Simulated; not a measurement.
Consider a (11-20) superlattice of 5 layers of GaAs and 1 of CdS (both in the wurtzite type), in-plane lattice that of GaAs; the cell holds Ga10As10Cd2S2 (GaAs held in this type, which need not be the stable form).

All values below come from PBE (plane waves to 420 eV, PAW). No spin–orbit coupling; PBE gaps are too small against experiment. Its k-point mesh 5×5×3, Fermi–Dirac width 0.01 eV.

Problem. Predict its period and gap.

Solution. 
```
Item                                                                                             Result
----------------------------------------------------------------------  -------------------------------
period                                                                                          12.27 Å
in-plane lattice vector                                                                         7.013 Å
strain of bulk CdS held on this lattice, in plane and along the normal  -3.51 and -2.27 %, then +3.31 %
PBE gap of the superlattice over the mesh and listed points off it                              0.23 eV
```
